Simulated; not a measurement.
The cell is made up: elements placed on another compound's structure type, so the phase may be hypothetical.

By PBEsol, the system below comes out a metal.

The ballistic (Sharvin) conductance counts the channels at the Fermi level: G/A = (e²/h) × channels of both spins per area.

Given:

```
CELL_PARAMETERS angstrom
      2.89363     0.00000     0.00000
     -1.44682     5.17433     0.00000
      0.00000     0.00000     2.89406
ATOMIC_POSITIONS crystal
  Si 0.00000 0.00000 0.00000
  Cr 0.36166 0.72331 0.50000
  Cr 0.63834 0.27669 0.50000
  B  0.20445 0.40890 0.00000
  B  0.79555 0.59110 0.00000
```

Space group of this cell: Cmmm. The cell was relaxed by PBE-D3(BJ); by PBEsol its mean pressure is 1.3 GPa.

Signs of the converged moments (0: under 0.4 μB), in the order of the atoms: 0 0 0 0 0.

The current flows along the normal of the first two printed cell vectors. No spin-orbit coupling; the value is a mean over 0.1 eV about the Fermi level. The run is spin-polarised; it started from parallel moments on Cr, which vanished, so the state is non-magnetic. Antiferromagnetic orders were not tried.

### Question
Estimate the ballistic conductance per area that the program with PBEsol returns for this system.

### Answer
0.63 × 10¹⁵ S/m² for both spins.
